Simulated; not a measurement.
Consider the energy of the reaction as written. Reaction: 2 cell B + 1/2 H2 (gas) → cell A. Negative: the products are lower in energy.

Cell A: a slab of TiAl (P4/mmm) cut along (101), 17 atoms, rectangular cell of 2.82 × 9.92 Å (28.0 Å²), symmetry Pm, 8.1 Å thick under 16 Å of vacuum, in-plane vectors held at the crystal's; planes from bottom to top: Ti2Al2 × 4 | H; added, foreign or displaced atoms, above the top plane: H bound to 2 Ti at 1.94 Å and 1 Al at 1.95 Å; spin state with PBE: run without spin, k-point mesh 16×5×1.
```
CELL_PARAMETERS angstrom
      2.82370     0.00000     0.00000
      0.00000     9.91628     0.00000
      0.00000     0.00000    23.81639
ATOMIC_POSITIONS crystal
  Ti 0.50000 0.59576 0.33823
  Al 0.00000 0.34500 0.33246
  Ti 0.50000 0.43790 0.43300
  Al 0.00000 0.18879 0.43348
  Ti 0.50000 0.27866 0.53136
  Al 0.00000 0.02771 0.53154
  Ti 0.50000 0.11942 0.62639
  Al 0.00000 0.87063 0.62983
  Ti 0.50000 0.09723 0.33941
  Al 0.00000 0.84572 0.33282
  Ti 0.50000 0.93874 0.43391
  Al 0.00000 0.68864 0.43188
  Ti 0.50000 0.77801 0.52876
  Al 0.00000 0.52805 0.52968
  Ti 0.50000 0.61790 0.62317
  Al 0.00000 0.37245 0.63080
  H  0.00000 0.20112 0.67076
```

Cell B: a slab of TiAl (P4/mmm) cut along (101), 8 atoms, rectangular cell of 2.82 × 4.96 Å (14.0 Å²), symmetry P2/m, 7.1 Å thick under 16 Å of vacuum, in-plane vectors held at the crystal's; planes from bottom to top: TiAl × 4; all atoms within 0.5 Å of the crystal's sites, so no reconstruction; spin state with PBE: run without spin, k-point mesh 16×9×1.
```yaml
crystal:
  lattice:
    - [2.82370, 0.00000, 0.00000]
    - [0.00000, 4.95814, 0.00000]
    - [0.00000, 0.00000, 22.96313]
  atoms:
    - { symbol: Ti, position: [0.50000, 0.19325, 0.35168] }
    - { symbol: Al, position: [0.00000, 0.69118, 0.34562] }
    - { symbol: Ti, position: [0.50000, 0.87819, 0.45015] }
    - { symbol: Al, position: [0.00000, 0.37815, 0.44898] }
    - { symbol: Ti, position: [0.50000, 0.55518, 0.54985] }
    - { symbol: Al, position: [0.00000, 0.05523, 0.55102] }
    - { symbol: Ti, position: [0.50000, 0.24012, 0.64832] }
    - { symbol: Al, position: [0.00000, 0.74219, 0.65438] }
```

Reference: an isolated H2 molecule (singlet) in a box of 11 × 11 × 13 Å.

Computed with an electronic-structure code (plane waves, PAW), the program's default PAW set, cutoff 420 eV, 500 eV for r2SCAN. The structures are at rest with PBE, within the held lattices; other levels are single points on them. Neutral cells; Fermi-Dirac smearing of at most 0.10 eV in the solids, energies taken to zero width. The lattices are those relaxed with PBE, so at other levels the solids can be strained, which adds to the spread. A dispersion term (D3(BJ), or D4 for r2SCAN) was computed beside these levels and is taken off wherever the name lacks it. Static lattices, no vibrational contributions. No structure search was made; lower ones may exist. No correction for cell size. The cells' k-point meshes differ in density, so the last digit is unsettled. Cell A has symmetry Pm and got no random move, so less symmetric positions, which may lie lower, weren't tried.

What is the computed value (PBE)?

-0.90 eV, for 2 cell B + 1/2 H2 (gas) → cell A.

List the value at the remaining levels and say how far they part.


| Method | value (eV) | less PBE |
|---|---|---|
| r2SCAN | -1.01 | -0.11 |

The levels span 0.11 eV, from r2SCAN (-1.01) to PBE (-0.90).

The program is an electronic-structure code.
